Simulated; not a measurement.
Starting geometry of a relaxation of a model of amorphous Al32O50H4 on rock-salt TaN (001), as a machine-learned potential (CHGNet) left it. It is a model cell: composition and starting density were chosen by hand.

```
CELL_PARAMETERS angstrom
      8.83435     0.00000     0.00000
      0.00000     8.83435     0.00000
      0.00000     0.00000    21.04592
ATOMIC_POSITIONS crystal
  N  0.23352 0.98525 0.02108
  N  0.00056 0.23229 0.01832
  N  0.24141 0.48074 0.01426
  N  0.99741 0.73181 0.01637
  N  0.73884 0.98888 0.01898
  N  0.50032 0.25746 0.02131
  N  0.74757 0.48907 0.00321
  N  0.47419 0.76978 0.98089
  N  0.23549 0.24535 0.11399
  N  0.00681 0.99040 0.12413
  N  0.23867 0.74536 0.12536
  N  0.00050 0.49141 0.12231
  N  0.73329 0.24669 0.11873
  N  0.50444 0.98659 0.12393
  N  0.73114 0.74466 0.11595
  N  0.50205 0.49080 0.11093
  N  0.22348 0.99477 0.22734
  N  0.99319 0.23652 0.22930
  N  0.23035 0.49867 0.22109
  N  0.00275 0.74115 0.22252
  N  0.72132 0.99700 0.22901
  N  0.49500 0.24030 0.22202
  N  0.73142 0.49695 0.21234
  N  0.49861 0.74193 0.21237
  N  0.22559 0.24685 0.32019
  N  0.99145 0.99619 0.32606
  N  0.21794 0.74484 0.34141
  N  0.99500 0.48826 0.32391
  N  0.73431 0.23816 0.32552
  N  0.49215 0.90224 0.38140
  N  0.73606 0.73868 0.32426
  N  0.49443 0.49311 0.32224
  Ta 0.99239 0.99045 0.02570
  Ta 0.25193 0.23571 0.01041
  Ta 0.99929 0.47869 0.02353
  Ta 0.24262 0.72735 0.01916
  Ta 0.48550 0.00264 0.02088
  Ta 0.75013 0.22379 0.01808
  Ta 0.48422 0.50726 0.00816
  Ta 0.75172 0.75605 0.01440
  Ta 0.98444 0.24250 0.12101
  Ta 0.25760 0.99378 0.12028
  Ta 0.98468 0.73939 0.11667
  Ta 0.25401 0.49904 0.11659
  Ta 0.48089 0.23612 0.11930
  Ta 0.75318 0.99562 0.12289
  Ta 0.48463 0.73711 0.10505
  Ta 0.74662 0.49816 0.10611
  Ta 0.97156 0.98914 0.22896
  Ta 0.24501 0.24546 0.22046
  Ta 0.97842 0.48747 0.22534
  Ta 0.25263 0.74812 0.23302
  Ta 0.47483 0.98991 0.23206
  Ta 0.74761 0.24819 0.22266
  Ta 0.48345 0.49132 0.21896
  Ta 0.74964 0.74718 0.22151
  Ta 0.97922 0.23419 0.33478
  Ta 0.25225 0.99871 0.33160
  Ta 0.97165 0.74689 0.32073
  Ta 0.23972 0.48416 0.32000
  Ta 0.48872 0.24718 0.32217
  Ta 0.69842 0.99431 0.33220
  Ta 0.49301 0.73155 0.31722
  Ta 0.74231 0.48852 0.31766
  Al 0.67161 0.40921 0.68506
  Al 0.92419 0.54488 0.75995
  Al 0.55356 0.52362 0.81487
  Al 0.05646 0.83413 0.67343
  Al 0.60321 0.56862 0.55269
  Al 0.34780 0.13111 0.87270
  Al 0.37977 0.01020 0.65088
  Al 0.29842 0.90026 0.77770
  Al 0.05296 0.10677 0.77014
  Al 0.18087 0.70279 0.42788
  Al 0.34319 0.38225 0.61099
  Al 0.40443 0.43057 0.47150
  Al 0.43425 0.21166 0.75344
  Al 0.40065 0.75997 0.89699
  Al 0.73280 0.86707 0.60279
  Al 0.99860 0.68756 0.89558
  Al 0.57113 0.18322 0.56279
  Al 0.07214 0.17097 0.62748
  Al 0.81370 0.80331 0.46558
  Al 0.27662 0.71852 0.56955
  Al 0.74779 0.82221 0.83848
  Al 0.48051 0.85727 0.46575
  Al 0.72741 0.19365 0.83473
  Al 0.76186 0.05934 0.70707
  Al 0.47936 0.68055 0.68368
  Al 0.78965 0.37908 0.47070
  Al 0.87740 0.09009 0.48789
  Al 0.73944 0.44004 0.91465
  Al 0.34658 0.13568 0.46769
  Al 0.06725 0.34054 0.86373
  Al 0.00715 0.52863 0.62748
  Al 0.24833 0.53544 0.74546
  O  0.98153 0.71982 0.43591
  O  0.34755 0.71368 0.75558
  O  0.19931 0.69804 0.91285
  O  0.94633 0.19585 0.83091
  O  0.21319 0.03835 0.42351
  O  0.16969 0.99518 0.63697
  O  0.09132 0.45260 0.79289
  O  0.21464 0.26319 0.91003
  O  0.65048 0.23134 0.72527
  O  0.64318 0.68903 0.61916
  O  0.39619 0.41533 0.78209
  O  0.25421 0.51480 0.42703
  O  0.61911 0.03579 0.62465
  O  0.12808 0.36601 0.61667
  O  0.38834 0.81420 0.62745
  O  0.56850 0.72708 0.84292
  O  0.34196 0.53056 0.66758
  O  0.73765 0.21399 0.51959
  O  0.24138 0.15883 0.79277
  O  0.48306 0.02733 0.51099
  O  0.36978 0.27330 0.53421
  O  0.86303 0.46126 0.68308
  O  0.06678 0.63567 0.70587
  O  0.93149 0.24914 0.43366
  O  0.33132 0.92756 0.85934
  O  0.87664 0.50404 0.54331
  O  0.75559 0.99615 0.79223
  O  0.58502 0.38177 0.60764
  O  0.61217 0.57054 0.73099
  O  0.95286 0.15889 0.69799
  O  0.74259 0.23449 0.92116
  O  0.62942 0.74174 0.49588
  O  0.85115 0.91214 0.53705
  O  0.10364 0.91531 0.75293
  O  0.43555 0.99654 0.73152
  O  0.89866 0.69584 0.81464
  O  0.52051 0.17805 0.83345
  O  0.29325 0.78901 0.49013
  O  0.03692 0.14970 0.54190
  O  0.43542 0.26975 0.41743
  O  0.08693 0.70457 0.59508
  O  0.85496 0.88944 0.67002
  O  0.73779 0.42147 0.82502
  O  0.38492 0.55078 0.54972
  O  0.53562 0.49138 0.90998
  O  0.96466 0.48218 0.91250
  O  0.60323 0.45807 0.48244
  O  0.36803 0.21553 0.66205
  O  0.78481 0.97657 0.42464
  O  0.82960 0.80091 0.91724
  H  0.78847 0.48306 0.40293
  H  0.93078 0.58014 0.51747
  H  0.07907 0.23882 0.52075
  H  0.40912 0.09169 0.94743
```

All values below come from PBE, scalar-relativistic without spin-orbit coupling (plane waves to 420 eV, PAW). Sampling: a 2×2×1 Γ-centred mesh; Fermi-Dirac width 0.1 eV; no spin polarisation. The cell may change along c alone.

Bonds are counted up to N-N 1.70 Å, N-Ta 2.62 Å, N-Al 2.30 Å, N-O 1.64 Å, N-H 1.22 Å, Ta-Ta 3.12 Å, Ta-Al 2.89 Å, Ta-O 2.60 Å, Ta-H 2.21 Å, Al-Al 2.66 Å, Al-O 2.28 Å, Al-H 1.82 Å, O-O 1.58 Å, O-H 1.16 Å, H-H 0.90 Å. Two cations that share two anions don't count as bonded, nor two that share one unless they lie closer than Ta-Ta 3.04 Å, Ta-Al 2.81 Å, Al-Al 2.59 Å.

**Question.** What does the relaxation do?

**Answer.** The energy falls by 32 meV/atom in 31 steps, and the largest force component goes from 1.60 to 0.019 eV/Å. The calculation finished and met its thresholds. The volume changes by +0.8 %, to 1655.0 Å³ (the energy change holds a step of up to some meV/atom where a fresh plane-wave basis is taken at the new cell). Stress components of up to 7.1 GPa stay. Mean coordination at one set of cut-offs (metal atoms count anions alone where O, N, F or Cl are present; crystal and film together): N 5.53 to 5.56, Ta 5.78 to 5.78, Al 4.53 to 4.50, O 3.10 to 3.06, H 1.50 to 1.50.

**Question.** Which 6 atoms move most, and how (Å, apart from the cell's own change and a common shift)?

**Answer.** 
```
atom     dx     dy     dz
----  -----  -----  -----
O144   0.37  -0.16  -0.83
O117  -0.77   0.18  -0.32
H150   0.62  -0.39  -0.27
O122  -0.31   0.01  -0.32
Al95   0.24  -0.04   0.36
O109   0.40  -0.03   0.09
```
